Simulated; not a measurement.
wurtzite AlN, (0001) cell, strained to GaN +2.0% (held in plane at the lattice of GaN strained by +2 %): strain +4.87 and +4.87 % in plane, -3.18 % along the normal after relaxing.

```xyz
4
Lattice="3.2825 0.0000 0.0000 -1.6413 2.8427 0.0000 0.0000 0.0000 4.8591" Properties=species:S:1:pos:R:3 pbc="T T T"
Al     0.0000     1.8952    -0.0480
N      0.0000     1.8952     1.8751
Al     1.6413     0.9476     2.3815
N      1.6413     0.9476     4.3046
```

Levels used, each named beside its values: PBE (plane waves to 420 eV, PAW); r2SCAN (plane waves to 500 eV, PAW); PBE with spin-orbit coupling (plane waves to 420 eV, PAW); HSE06 (plane waves to 420 eV, PAW); HSE06 with spin-orbit coupling (plane waves to 420 eV, PAW). Geometries and values that name no level are of the first. Values not marked SOC have no spin–orbit coupling; PBE gaps are too small against experiment. Its k-point mesh 12×12×7, Fermi–Dirac width 0.01 eV. HSE06 ran on meshes of its own (9×9×4, 6×6×4); its edges and gaps are taken over the mesh and over extra points off it, mostly where PBE has its edges.

All levels ran on one geometry.

```tsv
level	mesh	gap (eV)	valence edge over the mean potential (eV)	conduction edge (eV)
PBE	12×12×7	3.10	3.61	6.71
r2SCAN	12×12×7	3.69	3.37	7.06
HSE06	9×9×4	___	___	___
PBE+SOC	12×12×7	3.10	3.61	6.71
HSE06+SOC	6×6×4	___	___	___
```

Task: What belongs in the gaps?

Result: 
- HSE06, gap (eV): 4.39
- HSE06, valence edge over the mean potential (eV): 2.72
- HSE06, conduction edge (eV): 7.11
- HSE06+SOC, gap (eV): 4.39
- HSE06+SOC, valence edge over the mean potential (eV): 2.72
- HSE06+SOC, conduction edge (eV): 7.11
